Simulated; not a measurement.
Seebeck coefficient (μV/K, mean over directions) of n-type SnSe2 (P-3m1) against carrier density, HSE06, rigid bands. Computed gap 0.68 eV; densities at which minority carriers matter at this gap, or further valleys turn the trend, are left out. Conductivity mass 0.23 mₑ (harmonic mean over directions), N_c = 2.1e19 cm⁻³ at 300 K.

```
electron density  300 K  500 K
----------------  -----  -----
1e18 cm⁻³          -475   -544
3e18 cm⁻³          -381   -450
1e19 cm⁻³          -280   -347
3e19 cm⁻³          -192    ___
1e20 cm⁻³          -111   -165
3e20 cm⁻³           -62    ___
1e21 cm⁻³           -34    ___
```

**Question.** What belongs in the gaps?

**Answer.** 
- 3e19 cm⁻³, 500 K: -256
- 3e20 cm⁻³, 500 K: -101
- 1e21 cm⁻³, 500 K: -56

Rigid bands with a gap fixed in temperature, one relaxation time for all states, no polarons or phonon drag, and whether or not such doping can be reached. Spin-orbit coupling is left out. Geometry: cell and atoms relaxed with PBEsol+D3(BJ).

Formula and space group known from diffraction (Crystallography Open Database), not checked to be the room-temperature form: SnSe2 (P-3m1). PBEsol with a dispersion correction tends to overbind, so the cell can be several per cent short, in bad cases over ten, which usually narrows a gap: SnSe2 (P-3m1).
